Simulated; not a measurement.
The starting structures come from a database of crystals and need not be the phases stable at ambient conditions.

Evanescent states of BaAg2GeS4 (I-42m, not sure to be the ambient phase, 8 atoms a cell, 24.4 Å³ an atom, -3 GPa at this level) along the normal of (100)

The numbers are results of PBEsol (plane waves, PAW), not measurements.

The gap is the functional's own, uncorrected, and κ follows it; spin-orbit coupling is left out.

Energies count from the valence-band top; κ is the least over a 6×4 mesh across the current.

```json
[
 {"E (eV)": "0.03", "κ (1/Å)": "0.056", "where": "Γ"},
 {"E (eV)": "0.07", "κ (1/Å)": "0.097", "where": "Γ"},
 {"E (eV)": "0.12", "κ (1/Å)": "[?]", "where": "Γ"},
 {"E (eV)": "0.17", "κ (1/Å)": "[?]", "where": "Γ"},
 {"E (eV)": "0.23", "κ (1/Å)": "[?]", "where": "Γ"},
 {"E (eV)": "0.28", "κ (1/Å)": "[?]", "where": "Γ"},
 {"E (eV)": "0.33", "κ (1/Å)": "[?]", "where": "Γ"},
 {"E (eV)": "0.38", "κ (1/Å)": "0.056", "where": "Γ"},
 {"E (eV)": "0.42", "κ (1/Å)": "0.032", "where": "Γ"}
]
```

### Question
What belongs in the gaps?

### Answer

- 0.12, κ (1/Å): 0.109
- 0.17, κ (1/Å): 0.101
- 0.23, κ (1/Å): 0.093
- 0.28, κ (1/Å): 0.083
- 0.33, κ (1/Å): 0.071
